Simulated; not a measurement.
The parent structure is Au in the fcc (Cu type) structure (space group Fm-3m, No. 225; a = 4.1579 Å; relaxed with 0.1 eV smearing). Axes: x, y, z lie along the cube axes.

The values are results of PBE, PAW, 420 eV (no spin-orbit coupling), earlier PAW set, not measurements.

Before the change:

```
Property    Value
--------  -------
Pressure  0.0 GPa
```

Now apply this change: tensile biaxial strain of 2.67 % in the plane normal to [001], as in epitaxy on a mismatched substrate; the out-of-plane cell vector and the atoms relax.

Question: Estimate the effect on the pressure.

Answer: The pressure (mean of the normal stresses, compression positive) goes from zero to -0.6 GPa.

Question: Predict the new ratio −ε⊥/ε∥.

Answer: The ratio −ε⊥/ε∥ comes out as 1.74.

Whether these cells are dynamically stable was not tested.
